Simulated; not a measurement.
A junction of AlN and ZnO (wurtzite type) with the (11-20) plane, the lattice of AlN, plain interfaces has a valence offset of -0.57 eV and a conduction offset of -3.48 eV (ZnO less AlN; cell of 7/7 layers).

Plane-wave PAW runs of the program at 420 eV without spin–orbit coupling: superlattices relaxed at PBE give the line-up of the potential, and HSE06 the edges of the strained bulks, on coarser meshes and at the points of PBE's edges. Conduction edges are the lowest valleys, and lattices are PBE's, which mostly lie over measured ones. Materials are held in the type named, stable or not, and perovskites are cubic and untilted by symmetry.

The pair is picked from cases where an offset moves by 0.05 eV or more; larger jumps than 0.2 eV per 1 % of strain, or 0.6 eV, are left out as doubtful line-ups.

Problem. How do they change on going to the lattice of GaN, all else kept?

Solution. The valence offset stays within 0.05 eV, at -0.59 eV, and the conduction offset moves by +0.57 eV to -2.91 eV.
